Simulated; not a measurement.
**IrO2, response to strain**

The parent structure is IrO2 in the rutile structure (space group P4_2/mnm, No. 136; a = 4.4877 Å, c = 3.1615 Å). Axes: x, y, z lie along a, b, c of the conventional cell.

Strains are applied to the cell and any free atomic positions relax; under biaxial strain the out-of-plane vector relaxes too.

All numbers come from DFT with r2SCAN, PAW potentials and a 500 eV plane-wave cutoff, scalar-relativistic without spin-orbit coupling.

Notes on the quantities. pressure: mean of the normal stresses, compression positive.

```json
[
 {"change": "base", "pressure": "0.0 GPa", "volume per atom": "10.61 Å³"},
 {"change": "biaxial strain +0.27 %, plane normal [001], relaxed out of plane", "pressure": "[?]", "volume per atom": "[?]"},
 {"change": "biaxial strain +1.27 %, plane normal [001], relaxed out of plane", "pressure": "-3.9 GPa", "volume per atom": "10.80 Å³"},
 {"change": "biaxial strain +1.60 %, plane normal [001], relaxed out of plane", "pressure": "-4.8 GPa", "volume per atom": "10.84 Å³"},
 {"change": "isotropic strain −0.58 %", "pressure": "5.6 GPa", "volume per atom": "10.43 Å³"},
 {"change": "isotropic strain +1.02 %", "pressure": "-8.6 GPa", "volume per atom": "10.94 Å³"}
]
```

Q: Fill in the withheld entries from the trend.

A: 
- biaxial strain +0.27 %, plane normal [001], relaxed out of plane, pressure: -0.9 GPa
- biaxial strain +0.27 %, plane normal [001], relaxed out of plane, volume per atom: 10.65 Å³

Without a gap, meshes like the base's 11×11×15 leave anisotropic stresses uncertain by several tenths of a GPa, and small strain energies with them. Stability against distortions was not tested. No Hubbard U is applied, and correlation can decide whether such a compound is a metal. All final runs are without spin polarisation.
